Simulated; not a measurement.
Take TiB₂ (space group P6/mmm, No. 191; a = 3.0324 Å, c = 3.2238 Å; relaxed with 0.1 eV smearing) as the base. Axes: x lies along a and z along c of the hexagonal cell.

Level of theory: PBE, PAW, cutoff 420 eV, scalar-relativistic without spin-orbit coupling.

Before the change:

The shortest interatomic distance comes out as 1.751 Å.

Modification: a pure shear with ε_xz = ε_zx = 0.0143; the atoms relax in the strained cell.

Q: Estimate the effect on the energy relative to the base, stress and shortest interatomic distance.

A: The energy grows by 5.6 meV/atom; the stress (xx, yy, zz, yz, xz, xy; compression positive) comes out as (0.4, 0.1, 0.4, 0.0, -7.4, 0.0) GPa; the shortest interatomic distance stays 1.751 Å.

Stability against distortions was not tested. The final runs are not spin-polarised.
